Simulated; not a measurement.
The parent structure is KNbO₃ (space group P4mm, No. 99; a = 3.975 Å, c = 4.108 Å).

Now apply this change: an isotropic linear strain of −2.81 %, atoms relaxed at fixed cell.

Level of theory: plane-wave PAW DFT at the r2SCAN level (unnamed code 500 eV), scalar-relativistic without spin-orbit coupling.

Base, band edges from the VBM (valence, conduction): A 0.00, 5.61; M -0.03, 4.74; R -0.31, 4.60; X -1.32, 2.86; Z -0.87, 2.10; Γ -0.91, 2.00 eV.

Give the band edges at the high-symmetry points of the new zone, measured from its valence-band maximum.


| point | valence edge (eV) | conduction edge (eV) |
|---|---|---|
| Γ | -0.93 | 2.18 |
| X | -1.09 | 2.96 |
| M | -0.04 | 5.23 |
| Z | -0.81 | 2.30 |
| R | -0.18 | 5.09 |
| A | 0.00 | 6.25 |

The gap is 2.18 eV, indirect, A → Γ.

Semilocal Kohn–Sham gaps tend to fall short of experiment. Stability against distortions was not tested. This is not the structure that KNbO3 has at room temperature and ambient pressure.
